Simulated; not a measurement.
A frame of ab initio MD of a melt of Si39O78 on silicon (001) on one leg of its quench (1939 K at the leg's start), 894 fs into this leg, kinetic temperature 1775 K, at a set volume with crystal atoms held. The leg lasts 0.9 ps and starts with fresh velocities, so the frame isn't in equilibrium. It is a model cell: composition and starting density were chosen by hand.

```yaml
crystal:
  lattice:
    - [11.60360, 0.00000, 0.00000]
    - [0.00000, 11.60360, 0.00000]
    - [0.00000, 0.00000, 24.56960]
  atoms:
    - { symbol: Si, position: [0.16667, 0.16667, 0.01221] }
    - { symbol: Si, position: [0.16667, 0.50002, 0.01221] }
    - { symbol: Si, position: [0.16667, 0.83336, 0.01221] }
    - { symbol: Si, position: [0.50002, 0.16667, 0.01221] }
    - { symbol: Si, position: [0.50002, 0.50002, 0.01221] }
    - { symbol: Si, position: [0.50002, 0.83336, 0.01221] }
    - { symbol: Si, position: [0.83336, 0.16667, 0.01221] }
    - { symbol: Si, position: [0.83336, 0.50002, 0.01221] }
    - { symbol: Si, position: [0.83336, 0.83336, 0.01221] }
    - { symbol: Si, position: [0.16667, 0.00000, 0.06785] }
    - { symbol: Si, position: [0.16667, 0.33334, 0.06785] }
    - { symbol: Si, position: [0.16667, 0.66669, 0.06785] }
    - { symbol: Si, position: [0.50002, 0.00000, 0.06785] }
    - { symbol: Si, position: [0.50002, 0.33334, 0.06785] }
    - { symbol: Si, position: [0.50002, 0.66669, 0.06785] }
    - { symbol: Si, position: [0.83336, 0.00000, 0.06785] }
    - { symbol: Si, position: [0.83336, 0.33334, 0.06785] }
    - { symbol: Si, position: [0.83336, 0.66669, 0.06785] }
    - { symbol: Si, position: [0.00000, 0.00000, 0.12353] }
    - { symbol: Si, position: [0.00000, 0.33334, 0.12353] }
    - { symbol: Si, position: [0.00000, 0.66669, 0.12353] }
    - { symbol: Si, position: [0.33334, 0.00000, 0.12353] }
    - { symbol: Si, position: [0.33334, 0.33334, 0.12353] }
    - { symbol: Si, position: [0.33334, 0.66669, 0.12353] }
    - { symbol: Si, position: [0.66669, 0.00000, 0.12353] }
    - { symbol: Si, position: [0.66669, 0.33334, 0.12353] }
    - { symbol: Si, position: [0.66669, 0.66669, 0.12353] }
    - { symbol: Si, position: [0.00000, 0.16667, 0.17916] }
    - { symbol: Si, position: [0.00000, 0.50002, 0.17916] }
    - { symbol: Si, position: [0.00000, 0.83336, 0.17916] }
    - { symbol: Si, position: [0.33334, 0.16667, 0.17916] }
    - { symbol: Si, position: [0.33334, 0.50002, 0.17916] }
    - { symbol: Si, position: [0.33334, 0.83336, 0.17916] }
    - { symbol: Si, position: [0.66669, 0.16667, 0.17916] }
    - { symbol: Si, position: [0.66669, 0.50002, 0.17916] }
    - { symbol: Si, position: [0.66669, 0.83336, 0.17916] }
    - { symbol: Si, position: [0.16667, 0.16667, 0.23484] }
    - { symbol: Si, position: [0.16667, 0.50002, 0.23484] }
    - { symbol: Si, position: [0.16667, 0.83336, 0.23484] }
    - { symbol: Si, position: [0.50002, 0.16667, 0.23484] }
    - { symbol: Si, position: [0.50002, 0.50002, 0.23484] }
    - { symbol: Si, position: [0.50002, 0.83336, 0.23484] }
    - { symbol: Si, position: [0.83336, 0.16667, 0.23484] }
    - { symbol: Si, position: [0.83336, 0.50002, 0.23484] }
    - { symbol: Si, position: [0.83336, 0.83336, 0.23484] }
    - { symbol: Si, position: [0.16667, 0.00000, 0.29048] }
    - { symbol: Si, position: [0.16667, 0.33334, 0.29048] }
    - { symbol: Si, position: [0.16667, 0.66669, 0.29048] }
    - { symbol: Si, position: [0.50002, 0.00000, 0.29048] }
    - { symbol: Si, position: [0.50002, 0.33334, 0.29048] }
    - { symbol: Si, position: [0.50002, 0.66669, 0.29048] }
    - { symbol: Si, position: [0.83336, 0.00000, 0.29048] }
    - { symbol: Si, position: [0.83336, 0.33334, 0.29048] }
    - { symbol: Si, position: [0.83336, 0.66669, 0.29048] }
    - { symbol: Si, position: [0.00000, 0.00000, 0.34616] }
    - { symbol: Si, position: [0.00000, 0.33334, 0.34616] }
    - { symbol: Si, position: [0.00000, 0.66669, 0.34616] }
    - { symbol: Si, position: [0.33334, 0.00000, 0.34616] }
    - { symbol: Si, position: [0.33334, 0.33334, 0.34616] }
    - { symbol: Si, position: [0.33334, 0.66669, 0.34616] }
    - { symbol: Si, position: [0.66669, 0.00000, 0.34616] }
    - { symbol: Si, position: [0.66669, 0.33334, 0.34616] }
    - { symbol: Si, position: [0.66669, 0.66669, 0.34616] }
    - { symbol: Si, position: [0.00000, 0.16667, 0.40180] }
    - { symbol: Si, position: [0.00000, 0.50002, 0.40180] }
    - { symbol: Si, position: [0.00000, 0.83336, 0.40180] }
    - { symbol: Si, position: [0.33334, 0.16667, 0.40180] }
    - { symbol: Si, position: [0.33334, 0.50002, 0.40180] }
    - { symbol: Si, position: [0.33334, 0.83336, 0.40180] }
    - { symbol: Si, position: [0.66669, 0.16667, 0.40180] }
    - { symbol: Si, position: [0.66669, 0.50002, 0.40180] }
    - { symbol: Si, position: [0.66669, 0.83336, 0.40180] }
    - { symbol: Si, position: [0.71952, 0.84855, 0.52149] }
    - { symbol: Si, position: [0.70240, 0.53437, 0.66050] }
    - { symbol: Si, position: [0.42302, 0.56728, 0.85710] }
    - { symbol: Si, position: [0.00187, 0.48275, 0.77031] }
    - { symbol: Si, position: [0.96149, 0.90533, 0.86083] }
    - { symbol: Si, position: [0.92323, 0.12084, 0.75149] }
    - { symbol: Si, position: [0.00595, 0.34001, 0.87013] }
    - { symbol: Si, position: [0.16016, 0.15626, 0.50076] }
    - { symbol: Si, position: [0.23575, 0.60379, 0.62505] }
    - { symbol: Si, position: [0.19911, 0.82692, 0.81038] }
    - { symbol: Si, position: [0.02197, 0.30566, 0.66556] }
    - { symbol: Si, position: [0.59515, 0.17511, 0.89002] }
    - { symbol: Si, position: [0.66112, 0.43886, 0.91308] }
    - { symbol: Si, position: [0.79680, 0.00392, 0.44635] }
    - { symbol: Si, position: [0.63760, 0.61438, 0.81960] }
    - { symbol: Si, position: [0.14450, 0.15530, 0.82660] }
    - { symbol: Si, position: [0.99183, 0.54329, 0.95880] }
    - { symbol: Si, position: [0.24953, 0.17414, 0.70249] }
    - { symbol: Si, position: [0.82174, 0.87464, 0.76343] }
    - { symbol: Si, position: [0.25542, 0.93854, 0.70121] }
    - { symbol: Si, position: [0.56869, 0.99987, 0.57436] }
    - { symbol: Si, position: [0.47040, 0.07387, 0.69056] }
    - { symbol: Si, position: [0.81660, 0.57410, 0.49587] }
    - { symbol: Si, position: [0.35483, 0.87036, 0.52552] }
    - { symbol: Si, position: [0.24305, 0.58409, 0.76369] }
    - { symbol: Si, position: [0.12517, 0.77439, 0.61768] }
    - { symbol: Si, position: [0.36826, 0.61602, 0.55479] }
    - { symbol: Si, position: [0.22533, 0.48722, 0.47724] }
    - { symbol: Si, position: [0.66590, 0.08060, 0.77306] }
    - { symbol: Si, position: [0.92942, 0.79008, 0.93515] }
    - { symbol: Si, position: [0.33533, 0.86050, 0.91886] }
    - { symbol: Si, position: [0.45911, 0.36636, 0.52229] }
    - { symbol: Si, position: [0.92457, 0.14249, 0.93306] }
    - { symbol: Si, position: [0.64368, 0.25239, 0.52561] }
    - { symbol: Si, position: [0.91023, 0.69379, 0.69556] }
    - { symbol: Si, position: [0.27212, 0.35288, 0.57046] }
    - { symbol: Si, position: [0.83186, 0.37282, 0.58519] }
    - { symbol: Si, position: [0.14424, 0.90148, 0.50686] }
    - { symbol: Si, position: [0.37476, 0.13205, 0.93940] }
    - { symbol: O, position: [0.96339, 0.66188, 0.92862] }
    - { symbol: O, position: [0.92416, 0.58256, 0.45362] }
    - { symbol: O, position: [0.89143, 0.25618, 0.89708] }
    - { symbol: O, position: [0.24110, 0.60771, 0.51092] }
    - { symbol: O, position: [0.52270, 0.50749, 0.41634] }
    - { symbol: O, position: [0.21633, 0.84111, 0.65767] }
    - { symbol: O, position: [0.69250, 0.53174, 0.86711] }
    - { symbol: O, position: [0.00778, 0.13275, 0.80434] }
    - { symbol: O, position: [0.76155, 0.26923, 0.55771] }
    - { symbol: O, position: [0.75429, 0.71018, 0.51767] }
    - { symbol: O, position: [0.39420, 0.19596, 0.70016] }
    - { symbol: O, position: [0.73800, 0.48828, 0.46251] }
    - { symbol: O, position: [0.08333, 0.86043, 0.84536] }
    - { symbol: O, position: [0.60379, 0.12879, 0.55420] }
    - { symbol: O, position: [0.63162, 0.16190, 0.95656] }
    - { symbol: O, position: [0.44411, 0.97176, 0.55110] }
    - { symbol: O, position: [0.95961, 0.38284, 0.81135] }
    - { symbol: O, position: [0.33202, 0.49089, 0.99590] }
    - { symbol: O, position: [0.45255, 0.81740, 0.94878] }
    - { symbol: O, position: [0.80198, 0.76334, 0.72141] }
    - { symbol: O, position: [0.95338, 0.62173, 0.75166] }
    - { symbol: O, position: [0.78498, 0.14994, 0.76383] }
    - { symbol: O, position: [0.90082, 0.40330, 0.38987] }
    - { symbol: O, position: [0.10445, 0.03034, 0.51105] }
    - { symbol: O, position: [0.64645, 0.83799, 0.01313] }
    - { symbol: O, position: [0.74679, 0.40619, 0.63471] }
    - { symbol: O, position: [0.32730, 0.84462, 0.85074] }
    - { symbol: O, position: [0.20033, 0.45994, 0.60566] }
    - { symbol: O, position: [0.84700, 0.59900, 0.64957] }
    - { symbol: O, position: [0.35092, 0.53991, 0.80058] }
    - { symbol: O, position: [0.25393, 0.59725, 0.69670] }
    - { symbol: O, position: [0.17957, 0.70096, 0.79117] }
    - { symbol: O, position: [0.26868, 0.22266, 0.95803] }
    - { symbol: O, position: [0.19757, 0.05971, 0.67710] }
    - { symbol: O, position: [0.56559, 0.10614, 0.73169] }
    - { symbol: O, position: [0.39633, 0.82694, 0.45790] }
    - { symbol: O, position: [0.60663, 0.31613, 0.87303] }
    - { symbol: O, position: [0.91468, 0.97471, 0.74597] }
    - { symbol: O, position: [0.85071, 0.85602, 0.41877] }
    - { symbol: O, position: [0.92183, 0.03160, 0.88711] }
    - { symbol: O, position: [0.01162, 0.77014, 0.66577] }
    - { symbol: O, position: [0.17311, 0.23168, 0.55462] }
    - { symbol: O, position: [0.30625, 0.00492, 0.93180] }
    - { symbol: O, position: [0.02215, 0.43365, 0.92154] }
    - { symbol: O, position: [0.77406, 0.44145, 0.95729] }
    - { symbol: O, position: [0.96595, 0.17837, 0.69732] }
    - { symbol: O, position: [0.26219, 0.13822, 0.46377] }
    - { symbol: O, position: [0.02195, 0.82016, 0.99705] }
    - { symbol: O, position: [0.39614, 0.95406, 0.69685] }
    - { symbol: O, position: [0.94782, 0.31103, 0.61335] }
    - { symbol: O, position: [0.86778, 0.83673, 0.82451] }
    - { symbol: O, position: [0.65617, 0.88132, 0.57608] }
    - { symbol: O, position: [0.63283, 0.10751, 0.83894] }
    - { symbol: O, position: [0.53138, 0.02324, 0.63703] }
    - { symbol: O, position: [0.99448, 0.41029, 0.71058] }
    - { symbol: O, position: [0.12110, 0.44412, 0.43020] }
    - { symbol: O, position: [0.36088, 0.63279, 0.90455] }
    - { symbol: O, position: [0.67041, 0.23493, 0.46217] }
    - { symbol: O, position: [0.13375, 0.49734, 0.78233] }
    - { symbol: O, position: [0.81126, 0.95416, 0.50785] }
    - { symbol: O, position: [0.13253, 0.28715, 0.85793] }
    - { symbol: O, position: [0.48792, 0.14696, 0.40971] }
    - { symbol: O, position: [0.05595, 0.19435, 0.46108] }
    - { symbol: O, position: [0.61651, 0.84258, 0.46942] }
    - { symbol: O, position: [0.68960, 0.93468, 0.77953] }
    - { symbol: O, position: [0.45098, 0.13825, 0.88734] }
    - { symbol: O, position: [0.23128, 0.17843, 0.76538] }
    - { symbol: O, position: [0.54868, 0.49872, 0.94626] }
    - { symbol: O, position: [0.40727, 0.75319, 0.55462] }
    - { symbol: O, position: [0.21770, 0.82274, 0.95491] }
    - { symbol: O, position: [0.87413, 0.11435, 0.42535] }
    - { symbol: O, position: [0.10569, 0.82069, 0.55893] }
    - { symbol: O, position: [0.85992, 0.48166, 0.54388] }
    - { symbol: O, position: [0.03471, 0.15551, 0.97546] }
    - { symbol: O, position: [0.20408, 0.92808, 0.76534] }
    - { symbol: O, position: [0.16608, 0.27466, 0.67447] }
    - { symbol: O, position: [0.05222, 0.81851, 0.46591] }
    - { symbol: O, position: [0.46441, 0.52338, 0.52923] }
```

The numbers are results of PBE, scalar-relativistic without spin-orbit coupling (plane waves to 420 eV, PAW), not measurements. Sampling: the zone centre alone; Fermi-Dirac width 0.1 eV; no spin polarisation. One k-point is coarse where levels lie close to the Fermi energy, as here: forces can move by some tenths of an eV/Å on a denser mesh.

### Question
List the forces that the calculation returns.

### Answer

```csv
atom,Fx,Fy,Fz
Si1,0.12,1.55,-2.62
Si2,3.54,0.91,0.06
Si3,-3.33,-0.43,3.20
Si4,1.36,-0.68,-1.19
Si5,-4.46,-0.07,-1.50
Si6,3.29,-0.37,0.29
Si7,-1.14,-0.59,1.06
Si8,0.97,-0.52,0.89
Si9,-2.65,-0.11,1.25
Si10,0.75,-0.08,-0.37
Si11,-0.40,0.10,-0.25
Si12,0.67,-0.16,0.46
Si13,-0.19,0.20,-0.10
Si14,0.47,-0.03,-0.48
Si15,-0.25,0.08,-0.14
Si16,-0.08,0.13,-0.33
Si17,0.20,0.23,-0.11
Si18,-0.83,0.36,0.13
Si19,0.01,0.17,-0.04
Si20,0.09,-0.25,0.14
Si21,0.21,-0.16,-0.15
Si22,-0.03,0.32,0.09
Si23,-0.12,0.00,-0.05
Si24,-0.16,-0.36,0.00
Si25,-0.17,-0.20,-0.05
Si26,-0.03,-0.24,0.08
Si27,0.05,0.23,-0.06
Si28,-0.04,-0.04,0.05
Si29,-0.07,0.14,0.02
Si30,-0.09,-0.06,-0.02
Si31,0.08,0.04,0.03
Si32,0.01,0.21,0.02
Si33,0.09,-0.13,-0.02
Si34,0.05,-0.12,-0.02
Si35,0.03,0.08,0.01
Si36,-0.01,-0.04,0.06
Si37,-0.19,-0.23,-0.03
Si38,0.07,-0.10,-0.07
Si39,0.07,0.08,-0.15
Si40,-0.07,0.05,-0.07
Si41,-0.01,-0.17,-0.02
Si42,-0.04,0.12,0.01
Si43,-0.11,0.15,-0.12
Si44,0.04,-0.09,0.00
Si45,0.09,0.00,-0.04
Si46,-0.06,-0.32,-0.13
Si47,0.34,0.62,0.15
Si48,-0.07,0.20,-0.09
Si49,-0.02,0.05,-0.11
Si50,0.12,-0.15,0.12
Si51,-0.04,0.02,0.03
Si52,-0.03,-0.04,0.09
Si53,0.09,-0.58,-0.70
Si54,-0.01,0.28,-0.06
Si55,1.64,-0.14,-0.48
Si56,-1.71,-2.72,-1.12
Si57,0.56,-0.20,-0.35
Si58,-0.34,0.05,0.25
Si59,-0.39,0.39,0.44
Si60,-0.03,0.15,0.35
Si61,-0.48,0.17,0.27
Si62,0.61,0.03,0.05
Si63,0.43,-0.28,0.51
Si64,-0.11,-0.09,-0.03
Si65,-1.10,3.40,3.94
Si66,-1.50,-0.16,1.09
Si67,3.67,-1.30,1.17
Si68,3.76,-0.09,-1.14
Si69,-1.42,0.11,-2.92
Si70,-3.40,0.32,0.63
Si71,-2.85,-0.42,0.81
Si72,0.48,0.62,1.39
Si73,0.02,-2.65,-3.18
Si74,3.14,0.00,-0.64
Si75,0.27,1.50,0.37
Si76,-0.29,0.79,-4.88
Si77,-1.96,-0.02,2.76
Si78,-0.93,-1.74,0.45
Si79,-1.09,-0.11,2.00
Si80,-3.68,1.05,1.53
Si81,-0.03,-2.85,1.54
Si82,2.01,2.58,2.95
Si83,1.96,-1.88,6.24
Si84,-2.59,2.38,1.96
Si85,-1.53,-1.91,0.80
Si86,-0.09,-0.66,-1.41
Si87,-1.29,-0.40,0.46
Si88,1.46,0.30,-1.90
Si89,1.84,-1.73,2.06
Si90,-0.39,3.33,-0.18
Si91,-2.19,1.38,0.66
Si92,-0.59,0.85,0.14
Si93,0.04,0.96,2.17
Si94,-1.66,-0.23,-1.95
Si95,1.33,1.42,1.23
Si96,2.17,0.04,-2.25
Si97,-2.51,-0.49,0.19
Si98,-1.10,-1.83,4.32
Si99,-0.68,0.00,-1.24
Si100,0.41,-2.17,1.05
Si101,1.46,-2.34,3.39
Si102,1.01,3.72,2.10
Si103,-1.77,1.47,-0.87
Si104,-0.57,1.50,-0.32
Si105,-0.01,-0.93,-1.52
Si106,-1.66,-1.10,0.47
Si107,-0.14,-3.18,-1.35
Si108,-2.15,0.03,-1.35
Si109,1.19,0.60,0.04
Si110,-0.26,-3.16,-0.51
Si111,-3.16,-1.17,2.32
O112,0.38,-2.76,-1.80
O113,1.80,0.36,-0.72
O114,2.44,0.88,-1.13
O115,1.18,1.24,0.90
O116,-0.63,-0.18,-0.41
O117,0.54,0.33,-0.11
O118,1.25,0.50,-0.96
O119,0.20,0.68,-0.60
O120,1.44,0.27,-0.29
O121,2.01,-2.32,-0.10
O122,-1.27,-1.63,-2.16
O123,-3.28,-0.32,-2.07
O124,2.54,0.14,-0.66
O125,0.15,-0.72,-0.83
O126,-0.59,-0.06,0.26
O127,-2.91,-1.62,-2.45
O128,-1.78,1.31,0.69
O129,-0.03,-0.01,1.17
O130,0.07,0.81,0.34
O131,0.13,2.46,0.85
O132,0.29,-2.17,0.35
O133,0.44,0.54,-0.40
O134,1.40,0.28,-0.20
O135,-0.37,-0.76,1.43
O136,0.63,-0.02,-0.53
O137,-1.40,1.61,1.15
O138,-2.27,-0.27,0.26
O139,0.36,0.59,0.33
O140,-1.23,0.88,1.97
O141,-0.20,0.20,-1.32
O142,0.30,-0.13,-0.28
O143,1.34,-1.61,-1.36
O144,-1.37,-1.72,1.64
O145,0.46,-2.41,-0.53
O146,2.20,0.55,2.05
O147,0.31,0.76,3.34
O148,1.74,2.07,2.65
O149,-0.19,-0.05,-0.64
O150,-0.58,0.80,-0.44
O151,0.38,0.44,1.11
O152,0.20,-0.42,-1.23
O153,1.66,1.87,1.17
O154,1.40,-0.51,0.28
O155,-0.36,-1.15,-2.84
O156,-2.61,-0.53,-1.99
O157,0.74,1.89,-1.53
O158,5.82,0.07,-4.49
O159,-1.15,0.42,-0.85
O160,-1.72,-0.37,1.79
O161,-1.02,1.08,-2.84
O162,-0.67,-0.18,-1.12
O163,-1.50,2.02,1.00
O164,1.46,-1.40,-2.67
O165,1.49,0.93,-0.15
O166,-0.21,-0.15,-0.75
O167,-1.14,1.26,0.32
O168,0.08,-0.44,-1.01
O169,0.55,-0.49,-1.20
O170,2.73,0.51,0.08
O171,0.10,-0.29,1.42
O172,-0.33,-0.87,0.00
O173,-1.00,0.42,-0.28
O174,-0.47,1.69,-0.94
O175,2.10,0.40,-1.37
O176,1.49,0.82,-1.71
O177,2.42,1.47,-1.58
O178,-1.72,0.05,4.37
O179,0.92,-0.97,1.07
O180,-0.52,-0.52,0.16
O181,2.54,-0.89,-3.65
O182,-0.62,0.09,0.18
O183,-0.67,0.77,0.20
O184,-0.19,0.15,0.99
O185,1.52,-0.11,0.37
O186,1.02,-0.55,-2.28
O187,-1.02,0.75,-1.28
O188,1.42,1.71,-1.04
O189,-0.49,-0.62,1.23
```
(forces in eV/Å)
